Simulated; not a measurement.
Start from CaSe in the rock salt structure (space group Fm-3m, No. 225; a = 5.9579 Å). Axes: x, y, z lie along the cube axes.

Computed with PBE, PAW, 420 eV (no spin-orbit coupling).

Strains are applied to the cell and any free atomic positions relax.

One change was made to it. Results:

The band gap shrinks by 0.03 eV, from 2.08 eV to 2.05 eV; the smallest direct gap falls by 0.05 eV (3.00 eV → 2.95 eV).

**Question.** Name the change that was made.
A. tensor shear ε_xy = +1.71 %
B. tensor shear ε_xy = +1.43 %
C. tensor shear ε_xy = +0.57 %

**Answer.** C, tensor shear ε_xy = +0.57 %. For comparison, the band gap in the other runs: tensor shear ε_xy = +1.71 % gives 1.98 eV; tensor shear ε_xy = +1.43 % gives 2.00 eV.

Stability against distortions was not tested.
